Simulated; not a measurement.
Base system: PtS2 in the CdI2 type structure (space group P-3m1, No. 164; a = 3.559 Å, c = 4.385 Å; layered).

The other end (x = 1) is TeS2 in the CdI2 type structure (space group P-3m1, No. 164; a hypothetical phase, not in the database extracts checked; layered): 22.09 Å³/atom, gap zero; this end may not be an ambient phase.

Method: PBEsol-D3(BJ)/PAW, no spin-orbit coupling.

Base values:

| Item | Result |
|---|---|
| Band gap | zero |

One thing is altered: Te replaces 66.7 % of the Pt, ordered in a cell of 9 atoms (starting symmetry R-3) and fully relaxed.

Tabulated Pauling electronegativity and covalent radius: Pt 2.28, 1.36 Å; Te 2.10, 1.38 Å.

Starting cell:

```yaml
crystal:
  lattice:
    - [-1.91795, -3.32199, 4.72546]
    - [3.83591, 0.00000, 4.72546]
    - [-1.91795, 3.32199, 4.72546]
  atoms:
    - { symbol: Pt, position: [0.00000, 0.00000, 0.00000] }
    - { symbol: Te, position: [0.66667, 0.66667, 0.66667] }
    - { symbol: Te, position: [0.33333, 0.33333, 0.33333] }
    - { symbol: S, position: [0.75706, 0.42373, 0.09039] }
    - { symbol: S, position: [0.42373, 0.09039, 0.75706] }
    - { symbol: S, position: [0.09039, 0.75706, 0.42373] }
    - { symbol: S, position: [0.90961, 0.24294, 0.57627] }
    - { symbol: S, position: [0.57627, 0.90961, 0.24294] }
    - { symbol: S, position: [0.24294, 0.57627, 0.90961] }
```

Problem. What does the calculation give for the band gap after the change?

Solution. The band gap becomes 0.46 eV (base: zero).

Problem. What happens to the mean first-shell distances?

Solution. The mean first-shell distances amounts to Pt–S 2.368 Å (end compound 2.374 Å), Te–S 2.682 Å (end compound 2.664 Å). The Te–S mean hides a split: Te moves off centre, with three bonds of 2.51 Å and three of 2.85 Å, while the six in the end compound are equal by symmetry.

Problem. What happens to the gap character?

Solution. The gap character (in this cell's own zone, which can be folded) amounts to direct at T.

Problem. How does this affect the mixing energy?

Solution. The mixing energy comes out as +0.03 eV/atom (to 0.01 eV only: unlike meshes or grids) (against a hypothetical TeS2 end whose symmetry holds Te at the centre of its six S, which the mixed cell does not).

These are small ordered cells, not random alloys; other orderings at the same x differ. With Pt and Te present, leaving out spin-orbit coupling can change the band edges. No phonon test of stability was made. The final runs are not spin-polarised. At this level the layers of PtS2 relax much too close together (c = 4.385 Å is far shorter than measured), and its zero gap goes with that: real PtS2 is a semiconductor. The gap opening and the mixing energy are therefore relative to this collapsed PtS2, not to the real material. The zero gap of TeS2 can also change with the level of theory. Labels are those of the standard path for the cell's own space group.
